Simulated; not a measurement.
LiCl: response to strain

The parent structure is LiCl in the rock salt structure (space group Fm-3m, No. 225; a = 5.150 Å). Axes: x, y, z lie along the cube axes.

Strains are applied to the cell and any free atomic positions relax.

Level of theory: PBE (PAW; 420 eV plane waves; without spin-orbit coupling).

```
uniaxial strain ε_zz (%)  band gap (eV)
------------------------  -------------
0                                  6.26
0.5                                6.22
1                                  6.19
1.5                                6.15
2                                  6.12
2.5                                   ?
3                                  6.05
```

Task: Fit E_g = E₀ + Dε (ε in %) to the rows shown and predict the withheld row.

Result: Least squares on the printed values gives E₀ = 6.26 eV, D = -69.4 meV per % of strain (largest residual 0.00 eV); this predicts 6.08 eV, and the run gives 6.08 eV, in agreement.

Whether these cells are dynamically stable was not tested.
